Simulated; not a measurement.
## A constructed model of the (111) surface of fcc Ag, (√3x√3)R30° layer of N, one a cell, in the other hollow (bottom of the slab: a bare face, its two planes held)

Computed with PBE (plane waves to 420 eV, PAW).

Slab: 19 atoms, 13.5 Å thick at the start; k 9x9x1, smearing 0.1 eV, dipole-corrected; 6 atoms held, the rest relaxed; symmetry of the start imposed; no spin, no spin-orbit, no U. In PBE it lies 0.04 eV a 1x1 cell over the lowest computed structure of the same composition ((√3x√3)R30° layer of N, one a cell, on the site that continues the host's stacking).

- work function of the top face = 5.70 eV
- energy released by relaxation = 0.55 eV
- cost = around 10 core-minutes (rough)
